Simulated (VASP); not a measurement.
TiS2: stress against strain

TiS2 (1T layered, P-3m1, 18.107 Å³/atom and stress up to 0.20 GPa in the relaxed cell, c along z) under an equal strain ε along x and y, with z held. PBEsol in VASP (plane waves, PAW), 480 eV, 16×16×8 Γ-centred mesh, Methfessel-Paxton smearing 0.10 eV; ions are relaxed, or left where forces stay under 0.02 eV/Å, within the symmetry of each cell. Against the start cell, which lies near the measured one, the relaxed cell differs by -5.4 % in volume and -1.6 % in c; the values below rest on it. Stress is positive for a compressed cell.

Here s stands for strain and y for stress xx.

| strain (%) | stress xx (GPa) |
|---|---|
| -3.00 | ? |
| -1.50 | 3.08 |
| -1.00 | 2.14 |
| 0.00 | 0.20 |
| 1.50 | -2.15 |

Fit y of the 4 rows that show it with a straight line. Means: s -0.25000, y 0.818. About the means, the sum of products is -9.1675 and the sum of squares of s is 5.2500; the slope is their ratio. Least squares gives y = 0.381 - 1.7462·s. Residuals (row less fit): 0.080, 0.013, -0.181, 0.088; standard error 0.153 (degrees of freedom: 2). The slope gives the elastic constants C11 + C12 = about 170 GPa.

What does the fit predict for y at s = -3.00, and how far is the calculated value from it?

y = 0.381 - 1.7462 × (-3.0) = 5.620 GPa. The calculation gives 6.07 GPa, 0.450 GPa above the prediction (5.5 % of the range of y in the table). The row lies outside the fitted rows, so this is an extrapolation. From the scatter of the fitted rows alone, a prediction at this place has a standard error of 0.252 GPa, so the miss is 1.8 times that.

A polynomial of degree 2 through the 9 other runs of the series gives 6.13 there, so most of the miss is curvature that the fit leaves out. In a metal these values are sensitive to mesh and smearing; energies are taken to zero smearing, stresses follow the free energy. The runs aren't spin-polarised. For TiS2: without a dispersion term in the relaxation, distances and binding between the weakly bound layers, chains or molecules are unreliable, and so is what depends on them. Rows are the converged runs of the series near zero and its far end, less any whose ions stayed unrelaxed beside relaxed ones; series whose fitted rows scatter by over a few per cent of the range, as at a crossing or softening among them, aren't shown in this form. Most that stay on the fit to the last digits aren't either.
